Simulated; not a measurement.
**Hypothetical cubic perovskite RbSrBr3: response to strain**

Take RbSrBr3 in the cubic perovskite structure (space group Pm-3m, No. 221; a = 5.999 Å; a hypothetical phase, not in the database extracts checked) as the base. Axes: x, y, z lie along the cube axes.

Strains are applied to the cell and any free atomic positions relax; under biaxial strain the out-of-plane vector relaxes too.

Levels (PAW): PBE (420 eV, no SOC); r2SCAN (500 eV, no SOC).

The base cell above is that of PBE; each level relaxes its own structures.

```csv
case,"band gap, PBE","band gap, r2SCAN"
"biaxial strain −1.51 %, plane normal [001], relaxed out of plane",3.90 eV,4.62 eV
"biaxial strain +4.40 %, plane normal [001], relaxed out of plane",3.74 eV,4.46 eV
"biaxial strain +3.86 %, plane normal [111], relaxed out of plane",3.76 eV,(withheld)
uniaxial strain ε_xx = −4.42 %,3.93 eV,(withheld)
uniaxial strain ε_xx = +0.33 %,3.87 eV,4.59 eV
uniaxial strain ε_yy = −0.41 %,3.88 eV,(withheld)
uniaxial strain ε_yy = +1.18 %,3.85 eV,4.57 eV
uniaxial strain ε_yy = +1.92 %,3.83 eV,(withheld)
```

Some entries are withheld; estimate them.


- biaxial strain +3.86 %, plane normal [111], relaxed out of plane, band gap, r2SCAN: 4.47 eV
- uniaxial strain ε_xx = −4.42 %, band gap, r2SCAN: 4.65 eV
- uniaxial strain ε_yy = −0.41 %, band gap, r2SCAN: 4.60 eV
- uniaxial strain ε_yy = +1.92 %, band gap, r2SCAN: 4.55 eV

PBE lies below r2SCAN in every row, by 0.71 eV to 0.72 eV. They put the cases in the same order.

Whether these cells are dynamically stable was not tested. Many cubic perovskites are stable only at high temperature; tilts and polar distortions were not tested.
